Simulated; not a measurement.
## Response to strain in Ag2O

The reference is Ag₂O (space group Pn-3m, No. 224; a = 4.8124 Å). Axes: x, y, z lie along the cube axes.

Strains are applied to the cell and any free atomic positions relax; under biaxial strain the out-of-plane vector relaxes too.

Calculations: PBE/PAW, without spin-orbit coupling.

Notes on the quantities. energy relative to the base: free energy F; pressure: mean of the normal stresses, compression positive.

| change | energy relative to the base | pressure | volume per atom |
|---|---|---|---|
| base | 0 meV/atom | 0.0 GPa | 18.58 Å³ |
| biaxial strain +0.60 %, plane normal [001], relaxed out of plane | 0.0 meV/atom | -0.1 GPa | 18.59 Å³ |
| biaxial strain +1.20 %, plane normal [001], relaxed out of plane | +0.2 meV/atom | -0.1 GPa | 18.60 Å³ |
| biaxial strain +1.80 %, plane normal [001], relaxed out of plane | +0.5 meV/atom | -0.2 GPa | 18.60 Å³ |
| biaxial strain +2.40 %, plane normal [001], relaxed out of plane | +0.9 meV/atom | -0.2 GPa | 18.60 Å³ |
| biaxial strain +3.00 %, plane normal [001], relaxed out of plane | +1.4 meV/atom | -0.3 GPa | 18.60 Å³ |

The mesh was chosen for an insulator and is coarse for the gapless case. Whether these cells are dynamically stable was not tested. No Hubbard U is applied, and correlation can decide whether such a compound is a metal. All final runs are without spin polarisation.
